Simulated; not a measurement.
## What uniaxial stress, 3 GPa compression along x does to Ba

Base system: Ba in the bcc (W type) structure (space group Im-3m, No. 229; a = 5.0241 Å; relaxed with 0.1 eV smearing). Axes: x, y, z lie along the cube axes.

Perturbation: uniaxial stress, 3 GPa compression along x; all other stress components relax to zero.

The values are results of PBE, PAW, 420 eV (no spin-orbit coupling), not measurements. Settings: 19×19×19 k-points, 0.1 eV Fermi–Dirac smearing.

The volume per atom shrinks by 5.23 Å³ to 58.18 Å³ and the shortest interatomic distance drops by 0.251 Å (4.351 Å → 4.100 Å). The energy increases by 88 meV/atom and the band gap stays zero. The strain response (xx, yy, zz) is (−18.40, +6.04, +6.04) %.

Cost of the whole job for the changed cell (relaxation, final SCF and bands): very roughly 2.3 core-minutes.

Stability under load was not tested beyond the relaxation. Under uniaxial stress, 3 GPa compression along x the cell changed shape so far that it is another structure.
